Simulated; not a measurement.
Given:

Host crystal: rock-salt TiC, a metal or without a clear band gap (PBE).

End structure of Cl on the 1x1 (100) surface of rock-salt TiC (cut with top plane C + Ti), one in a 2x1 cell, started at the site 'top Ti':

```
CELL_PARAMETERS angstrom
      6.12783     0.00000     0.00000
      0.00000     3.06391     0.00000
      0.00000     0.00000    25.50000
ATOMIC_POSITIONS crystal
  C  0.00000 0.00000 0.37102
  C  0.50000 0.00000 0.37102
  Ti 0.25000 0.50000 0.37574
  Ti 0.75000 0.50000 0.37574
  C  0.25000 0.50000 0.45751
  C  0.75000 0.50000 0.45751
  Ti 0.00000 0.00000 0.45820
  Ti 0.50000 0.00000 0.45820
  C  0.00000 0.00000 0.54204
  C  0.50000 0.00000 0.54202
  Ti 0.25379 0.50000 0.54300
  Ti 0.74621 0.50000 0.54300
  C  0.24470 0.50000 0.62692
  C  0.75530 0.50000 0.62692
  Ti 0.00000 0.00000 0.62424
  Ti 0.50000 0.00000 0.63313
  Cl 0.50000 0.00000 0.72341
```

Set-up: 17 atoms, 6.6 Å thick at the start under the adsorbate (thin: gaps and levels are the slab's own); mesh 5x10x1; 0.1 eV smearing; dipole correction on; 8 atoms held, the rest relaxed; start symmetry kept, larger cells not searched; no spin, no spin-orbit, no U, no dispersion correction. At the end it is bonded to Ti. In PBE it is, or lies within 0.03 eV of, the lowest of the starts that converged.

A negative adsorption energy means that the adsorbate is more stable on the surface than in its reference.

Q: What is the computed change of the step from the bottom to the top vacuum level, against the clean slab (unnamed code with PBE)?

A: 2.25 eV

Q: What change of the work function does PBE give?

A: 2.36 eV

Q: What work function of the top face does PBE give?

A: 6.81 eV

Q: Predict the adsorption energy against ½ Cl2(g) from PBE.

A: -0.61 eV
